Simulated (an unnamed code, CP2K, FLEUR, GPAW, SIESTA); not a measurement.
**Code comparison for TiSi₂ (Cmcm, 6 atoms in the cell)**

Self-consistent single point.

```xyz
6
Lattice="1.7757 -6.7998 0.0000 1.7757 6.7998 0.0000 0.0000 0.0000 3.5866" Properties=species:S:1:pos:R:3 pbc="T T T"
Ti     1.7757    -5.3974     2.6899
Ti     1.7757     5.3974     0.8966
Si     1.7757    -0.7922     2.6899
Si     1.7757     0.7922     0.8966
Si     1.7757     3.4041     2.6899
Si     1.7757    -3.4041     0.8966
```

Shared settings, as the unnamed code writes them: kpoints.mp_grid.grid = 7 7 7; scf.occupations.method = gaussian; scf.occupations.width = 0.2 eV. Potentials and cutoffs stand in the table.

```json
[
 {"code": "GPAW", "model": "LDA (Perdew-Wang 92), GPAW PAW datasets LDA (gpaw-data 1.0.1)", "pressure (GPa)": "-7.06", "largest force (eV/Å)": "0.082", "cutoff": "800 eV"},
 {"code": "SIESTA", "model": "LDA PW92, numerical atomic orbitals DZP, PseudoDojo LDA standard norm-conserving potentials (rewritten from UPF to PSML)", "pressure (GPa)": "-7.72", "largest force (eV/Å)": "0.118", "cutoff": "grid 400 Ry"},
 {"code": "FLEUR", "model": "LDA (Perdew-Zunger), all-electron FLAPW (FLEUR), scalar-relativistic valence", "pressure (GPa)": "–", "largest force (eV/Å)": "0.087", "cutoff": "Kmax 4.1 1/bohr"},
 {"code": "CP2K", "model": "LDA (Pade form), GPW, DZVP-MOLOPT-SR-GTH basis, GTH-PADE potentials (GTH_POTENTIALS)", "pressure (GPa)": "-7.46", "largest force (eV/Å)": "0.112", "cutoff": "grid 600 Ry"},
 {"code": "unnamed code", "model": "LDA (PW92), PAW files made with PBE", "pressure (GPa)": "-7.68", "largest force (eV/Å)": "0.085", "cutoff": "420 eV"}
]
```

Size of the force on each atom (eV/Å): Sizes of forces hide their directions.

```tsv
code	Ti1	Ti2	Si3	Si4	Si5	Si6
GPAW	0.082	0.082	0.067	0.067	0.007	0.007
SIESTA	0.111	0.111	0.118	0.118	0.009	0.009
FLEUR	0.087	0.087	0.068	0.068	0.006	0.006
CP2K	0.112	0.112	0.015	0.015	0.004	0.004
unnamed code	0.085	0.085	0.054	0.054	0.006	0.006
```

A dash marks a value that a program does not give, or that is left out as unsure.

On the unnamed code's run: spin polarisation is off.

The spread over the programs that give each value: pressure within 0.66 GPa; largest force within 0.036 eV/Å.

SIESTA and CP2K use small atom-centred bases, whose incompleteness enters pressures, forces and empty levels differently from a plane-wave cutoff. FLEUR treats all electrons, but the usual bases taken here (sphere radii, linearisation, local orbitals, empty states) were not tested for convergence, so the values are no reference for the others. The unnamed code's pressure is given at a fixed set of plane waves, as the other plane-wave codes print theirs.

The starting cell comes from a database of computed structures (which also holds hypothetical and non-ambient phases and stackings), without a prior relaxation at this level. Its lattice was rescaled by a random factor within 2.5 % of one.

Left out of this page: Elk (not drawn, or without a comparable value).

Keys are those of the unnamed code.
